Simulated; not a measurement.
Start of a relaxation of (CdS)6/(CdSe)4 wurtzite (10-10) superlattice on CdS:

```yaml
crystal:
  lattice:
    - [4.19648, 0.00000, 0.00000]
    - [0.00000, 6.82890, 0.00000]
    - [0.00000, 0.00000, 37.41616]
  atoms:
    - { symbol: Cd, position: [0.00000, 0.00000, 0.00000] }
    - { symbol: S, position: [0.00000, 0.37600, 0.00000] }
    - { symbol: Cd, position: [0.50000, 0.50000, 0.03238] }
    - { symbol: S, position: [0.50000, 0.87600, 0.03238] }
    - { symbol: Cd, position: [0.50000, 0.00000, 0.09712] }
    - { symbol: S, position: [0.50000, 0.37600, 0.09712] }
    - { symbol: Cd, position: [0.00000, 0.50000, 0.12950] }
    - { symbol: S, position: [0.00000, 0.87600, 0.12950] }
    - { symbol: Cd, position: [0.00000, 0.00000, 0.19425] }
    - { symbol: S, position: [0.00000, 0.37600, 0.19425] }
    - { symbol: Cd, position: [0.50000, 0.50000, 0.22662] }
    - { symbol: S, position: [0.50000, 0.87600, 0.22662] }
    - { symbol: Cd, position: [0.50000, 0.00000, 0.29137] }
    - { symbol: S, position: [0.50000, 0.37600, 0.29137] }
    - { symbol: Cd, position: [0.00000, 0.50000, 0.32375] }
    - { symbol: S, position: [0.00000, 0.87600, 0.32375] }
    - { symbol: Cd, position: [0.00000, 0.00000, 0.38850] }
    - { symbol: S, position: [0.00000, 0.37600, 0.38850] }
    - { symbol: Cd, position: [0.50000, 0.50000, 0.42087] }
    - { symbol: S, position: [0.50000, 0.87600, 0.42087] }
    - { symbol: Cd, position: [0.50000, 0.00000, 0.48562] }
    - { symbol: S, position: [0.50000, 0.37600, 0.48562] }
    - { symbol: Cd, position: [0.00000, 0.50000, 0.51800] }
    - { symbol: S, position: [0.00000, 0.87600, 0.51800] }
    - { symbol: Cd, position: [0.00000, 0.00000, 0.58514] }
    - { symbol: Se, position: [0.00000, 0.37600, 0.58514] }
    - { symbol: Cd, position: [0.50000, 0.50000, 0.61992] }
    - { symbol: Se, position: [0.50000, 0.87600, 0.61992] }
    - { symbol: Cd, position: [0.50000, 0.00000, 0.68946] }
    - { symbol: Se, position: [0.50000, 0.37600, 0.68946] }
    - { symbol: Cd, position: [0.00000, 0.50000, 0.72423] }
    - { symbol: Se, position: [0.00000, 0.87600, 0.72423] }
    - { symbol: Cd, position: [0.00000, 0.00000, 0.79377] }
    - { symbol: Se, position: [0.00000, 0.37600, 0.79377] }
    - { symbol: Cd, position: [0.50000, 0.50000, 0.82854] }
    - { symbol: Se, position: [0.50000, 0.87600, 0.82854] }
    - { symbol: Cd, position: [0.50000, 0.00000, 0.89808] }
    - { symbol: Se, position: [0.50000, 0.37600, 0.89808] }
    - { symbol: Cd, position: [0.00000, 0.50000, 0.93285] }
    - { symbol: Se, position: [0.00000, 0.87600, 0.93285] }
```

Calculation: PBE (plane waves to 420 eV, PAW). Scalar-relativistic, without spin–orbit coupling. Its k-point mesh 6×4×1, Fermi–Dirac width 0.01 eV.

Held fixed: cell quantities a, b, angles; free forces relaxed under 0.02 eV/Å.

Problem. What does it relax into, and how much energy is released?

Solution. The energy falls by 0.285 eV, and the end has space group Pmc2_1, which the start had and the run cannot lower.

```yaml
crystal:
  lattice:
    - [4.19648, 0.00000, 0.00000]
    - [0.00000, 6.82890, 0.00000]
    - [0.00000, 0.00000, 37.70366]
  atoms:
    - { symbol: Cd, position: [0.00000, 0.00532, 0.00305] }
    - { symbol: S, position: [0.00000, 0.38031, 0.00101] }
    - { symbol: Cd, position: [0.50000, 0.50352, 0.03337] }
    - { symbol: S, position: [0.50000, 0.87966, 0.03473] }
    - { symbol: Cd, position: [0.50000, 0.00331, 0.09885] }
    - { symbol: S, position: [0.50000, 0.37993, 0.09779] }
    - { symbol: Cd, position: [0.00000, 0.50269, 0.13013] }
    - { symbol: S, position: [0.00000, 0.87930, 0.13083] }
    - { symbol: Cd, position: [0.00000, 0.00267, 0.19503] }
    - { symbol: S, position: [0.00000, 0.37924, 0.19443] }
    - { symbol: Cd, position: [0.50000, 0.50248, 0.22663] }
    - { symbol: S, position: [0.50000, 0.87905, 0.22712] }
    - { symbol: Cd, position: [0.50000, 0.00248, 0.29137] }
    - { symbol: S, position: [0.50000, 0.37905, 0.29088] }
    - { symbol: Cd, position: [0.00000, 0.50267, 0.32297] }
    - { symbol: S, position: [0.00000, 0.87924, 0.32356] }
    - { symbol: Cd, position: [0.00000, 0.00269, 0.38787] }
    - { symbol: S, position: [0.00000, 0.37930, 0.38717] }
    - { symbol: Cd, position: [0.50000, 0.50331, 0.41915] }
    - { symbol: S, position: [0.50000, 0.87993, 0.42021] }
    - { symbol: Cd, position: [0.50000, 0.00352, 0.48463] }
    - { symbol: S, position: [0.50000, 0.37966, 0.48327] }
    - { symbol: Cd, position: [0.00000, 0.50532, 0.51495] }
    - { symbol: S, position: [0.00000, 0.88031, 0.51699] }
    - { symbol: Cd, position: [0.00000, 0.98707, 0.58226] }
    - { symbol: Se, position: [0.00000, 0.37548, 0.58160] }
    - { symbol: Cd, position: [0.50000, 0.48977, 0.61896] }
    - { symbol: Se, position: [0.50000, 0.87703, 0.62047] }
    - { symbol: Cd, position: [0.50000, 0.98957, 0.68837] }
    - { symbol: Se, position: [0.50000, 0.37650, 0.68653] }
    - { symbol: Cd, position: [0.00000, 0.49013, 0.72409] }
    - { symbol: Se, position: [0.00000, 0.87696, 0.72616] }
    - { symbol: Cd, position: [0.00000, 0.99013, 0.79391] }
    - { symbol: Se, position: [0.00000, 0.37696, 0.79184] }
    - { symbol: Cd, position: [0.50000, 0.48957, 0.82963] }
    - { symbol: Se, position: [0.50000, 0.87650, 0.83147] }
    - { symbol: Cd, position: [0.50000, 0.98977, 0.89904] }
    - { symbol: Se, position: [0.50000, 0.37703, 0.89753] }
    - { symbol: Cd, position: [0.00000, 0.48707, 0.93574] }
    - { symbol: Se, position: [0.00000, 0.87548, 0.93640] }
```
